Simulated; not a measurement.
## Several settings converged on WSi2 (I4/mmm, 3 atoms in the cell)

```
WSi2
1.0
   -1.60018     1.60018     3.90326
    1.60018    -1.60018     3.90326
    1.60018     1.60018    -3.90326
Si W
2 1
Direct
  0.66500   0.66500   0.00000
  0.33500   0.33500   0.00000
  0.00000   0.00000   0.00000
```

Base method: PBE (plane waves, PAW).

Base settings: basis.ecutwfc = 420 eV; kpoints.mp_grid.grid = 14 14 14; hamiltonian.xc = pbe; hamiltonian.pseudopotentials = {kind: paw} (the program's default PAW files); scf.occupations.method = gaussian; scf.occupations.width = 0.1 eV.

Core times come from one kind of shared machine, to one figure; runs under 30 s give none.

**Zone-centre phonons against the cutoff**

In this ladder: phonons.method = dfpt.

The mesh stays at the base's, so the ladder's end is converged at best in this setting alone.

Frequencies are those of the unrelaxed cell, without the LO-TO term of polar crystals.

Only quantities that move along the ladder and can be compared are tabulated.

```csv
basis.ecutwfc,highest zone-centre frequency (cm⁻¹),lowest optical frequency (cm⁻¹),core time / last (rough)
210 eV,462.2,261.5,0.2
250 eV,452.5,264.0,0.2
295 eV,457.9,268.7,0.2
355 eV,458.7,268.5,0.3
420 eV,458.0,268.2,0.4
505 eV,458.0,268.2,0.5
630 eV,458.0,268.2,1
```

Coarsest basis.ecutwfc that holds the lowest optical frequency within 5 cm⁻¹ of the last step, with all finer ones: 250 eV, at about 0.2 of the last step's time; the step before is off by 6.7 cm⁻¹.

Coarsest basis.ecutwfc that holds the highest zone-centre frequency within 1 cm⁻¹ of the last step, with all finer ones: 295 eV, at about 0.2 of the last step's time; the step before is off by 5.5 cm⁻¹.

**Zone-centre phonons against the mesh**

In this ladder: phonons.method = dfpt.

Frequencies are those of the unrelaxed cell, without the LO-TO term of polar crystals.

Only quantities that move along the ladder and can be compared are tabulated.

```csv
kpoints.mp_grid.grid,highest zone-centre frequency (cm⁻¹),lowest optical frequency (cm⁻¹),core time / last (rough)
4 4 4,464.7,272.8,–
5 5 5,462.3,270.3,–
6 6 6,465.3,269.2,–
7 7 7,462.1,268.4,–
9 9 9,452.9,267.8,0.03
11 11 11,447.8,268.2,0.08
21 21 21,454.3,268.3,1
```

Coarsest kpoints.mp_grid.grid that holds the highest zone-centre frequency within 5 cm⁻¹: not settled: the last two steps still differ by 6.5 cm⁻¹, over half the tolerance, so the ladder does not show it.

**The force threshold of a relaxation**

On WSi₂ (I4mm, 3 atoms in the cell): one atom moved by 0.15 angstrom.

In this ladder: relax = atoms.

The mesh stays at the base's, so the ladder's end is converged at best in this setting alone.

Only quantities that move along the ladder and can be compared are tabulated.

```tsv
relax.f_tol	largest force left (eV/Å)	relaxation steps	core time / last (rough)
0.2 eV/Å	0.0220	3	0.5
0.1 eV/Å	0.0220	3	0.5
0.05 eV/Å	0.0221	4	0.5
0.03 eV/Å	0.0221	4	0.6
0.02 eV/Å	0.0018	4	0.6
0.01 eV/Å	0.0034	4	0.8
0.005 eV/Å	0.0000	5	0.7
0.001 eV/Å	0.0001	6	1
```

Coarsest relax.f_tol that holds the largest force left within 0.02 eV/Å of the last step, with all finer ones: 0.02 eV/Å; the step before is off by 0.022 eV/Å.

On the base run: the starting cell has typed, rounded lattice constants, without a prior relaxation at this level. Its lattice was rescaled by up to half a per cent. Spin polarisation is off. In the base run, with a pressure of about 6 GPa the cell is away from its equilibrium volume at this level.

Keys are those of the program.
